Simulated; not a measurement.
## Alloy series in Al3Pd2

Consider Al3Pd2 (space group P-3m1, No. 164; a = 4.210 Å, c = 5.140 Å; a cell from a computed database, its experimental status unchecked).

The other end (x = 1) is Al3Pt2 (space group P-3m1, No. 164; a model cell, its experimental status unchecked): 15.87 Å³/atom, gap zero; this end may not be an ambient phase.

Pt replaces a fraction x of Pd; each row is one arrangement (x, atoms in the cell, starting space group or random), fully relaxed.

Method: Kohn–Sham DFT with the PBEsol functional, run with PAW and 420 eV plane waves, without spin-orbit coupling.

```json
[
 {"Pt fraction x": "0", "volume per atom (Å³/atom)": "15.778"},
 {"Pt fraction x": "0.25 (Cm, 10 atoms)", "volume per atom (Å³/atom)": "15.803"},
 {"Pt fraction x": "0.25 (Pm, 10 atoms)", "volume per atom (Å³/atom)": "15.804"},
 {"Pt fraction x": "0.5 (P-3m1, 10 atoms)", "volume per atom (Å³/atom)": "15.824"},
 {"Pt fraction x": "0.5 (C2/m, 10 atoms)", "volume per atom (Å³/atom)": "15.827"},
 {"Pt fraction x": "0.75 (Pm, 10 atoms)", "volume per atom (Å³/atom)": "?"},
 {"Pt fraction x": "1", "volume per atom (Å³/atom)": "15.872"}
]
```

Problem. Fit V(x) = (1 − x) V(0) + x V(1) − b x(1 − x) with the ends held (b = 0 is Vegard's rule) to the rows shown and predict the withheld row.

Solution. Least squares on the printed values gives a slightly negative b, smaller in size than 0.01 Å³/atom, so Vegard's rule nearly holds. At x = 0.75, compare 15.848 Å³/atom from the straight line alone with the fit (largest residual 0.002 Å³/atom); the fit predicts 15.849 Å³/atom, and the run gives 15.850 Å³/atom, in agreement.

Each cell is one ordered arrangement of few atoms, which overstates ordering effects compared with a random alloy. Whether these cells are dynamically stable was not tested. All final runs are without spin polarisation.
